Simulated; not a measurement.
The reference is Ir in the fcc (Cu type) structure (space group Fm-3m, No. 225; a = 3.8708 Å). Axes: x, y, z lie along the cube axes.

Calculations: plane-wave PAW DFT at the PBE level (unnamed code 420 eV), no spin-orbit coupling.

For the base:

```
Property           Result
---------------  --------
Volume per atom  14.50 Å³
```

One thing is altered: uniaxial stress, 2 GPa compression along x; all other stress components relax to zero.

**Question.** Predict the new energy relative to the base and volume per atom.

**Answer.** The energy increases by 0.4 meV/atom; the volume per atom shrinks by 0.03 Å³ to 14.47 Å³.

Without a gap, meshes like the base's 21×21×21 leave anisotropic stresses uncertain by several tenths of a GPa, and small strain energies with them. Load acts through the strain it causes; cell and atoms are relaxed under it. Stability under load was not tested beyond the relaxation. All final runs are without spin polarisation.
